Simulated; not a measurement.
BP under load (space group I-4m2), PBEsol with spin-orbit coupling, rigid bands. Condition of this run: biaxial stress xx = yy = -2 GPa (compression positive) (the target of the relaxation). Band gap 1.01 eV, N_c = 1.36e19 cm⁻³ and N_v = 9.62e18 cm⁻³ at 300 K, conductivity masses along z (a = (0.00, 2.27, 2.25) Å; b = (2.27, 0.00, 2.25) Å; c = (2.27, 2.27, 0.00) Å) of 1.13 mₑ (electrons) and 0.458 mₑ (holes). Take k_BT = 0.02585 eV.

### Question
Find the intrinsic carrier density and the intrinsic Fermi level.

### Answer
n_i = √(N_c N_v) exp(−E_g/2k_BT) = 1.14e19 × exp(−19.53) = 3.8e10 cm⁻³. The level lies (k_BT/2) ln(N_v/N_c) = -4 meV from mid-gap (positive towards the conduction band). Each 0.1 eV added to the gap lowers n_i by a factor of 6.9.

### Question
What built-in voltage has an abrupt junction with N_A = 1e16 and N_D = 1e18 cm⁻³, all dopants ionised?

### Answer
V_bi = E_g/e − (k_BT/e) ln(N_c N_v/(N_A N_D)) = 1.01 − 0.02585 × 9.48 = 0.76 V, for the computed gap.

### Question
What thermal injection velocity √(2k_BT/πm) limits a ballistic channel along the direction named?

### Answer
5.06e6 cm/s for electrons and 7.95e6 cm/s for holes, a ratio of √(m_h/m_e) = 0.637, for dilute carriers.

Rigid bands with the computed gap; masses take one relaxation time for all states.
